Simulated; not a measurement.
## LaC2 (I4/mmm, No. 139): properties by level of theory

| level (code) | lattice constant a (Å) | c axis length (Å) |
|---|---|---|
| LDA | 3.860 | ? |
| PBE | 3.952 | 6.575 |
| PBEsol | 3.892 | 6.529 |
| PBE-D4 | 3.911 | 6.539 |
| r²SCAN | 3.954 | 6.575 |

Problem. Some entries are withheld; supply them.

Solution. 
- LDA, c axis length (Å): 6.494

The program's density-functional and Hartree–Fock values are scalar-relativistic unless marked +SOC, with PAW data made under PBE.

Computed values are for the static lattice.
